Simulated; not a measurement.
CsCl-type SrO (model structure): properties by level of theory

```json
[
 {"level (code)": "LDA", "lattice constant a (Å)": "___", "enthalpy of formation (eV/atom)": "___"},
 {"level (code)": "PBE", "lattice constant a (Å)": "___", "enthalpy of formation (eV/atom)": "___"},
 {"level (code)": "PBE-D3(BJ)", "lattice constant a (Å)": "3.100", "enthalpy of formation (eV/atom)": "-2.481"}
]
```

Question: What belongs in the gaps?

Answer: 
- LDA, lattice constant a (Å): 3.040
- LDA, enthalpy of formation (eV/atom): -2.732
- PBE, lattice constant a (Å): 3.134
- PBE, enthalpy of formation (eV/atom): -2.305

The program's density-functional and Hartree–Fock values are scalar-relativistic unless marked +SOC, with PAW data made under PBE.

The computed numbers hold no vibrational or temperature effects.

A model structure was made by putting elements into a prototype or built by hand; it is no filed structure, need not be a known phase, and can be a saddle point held by its symmetry.
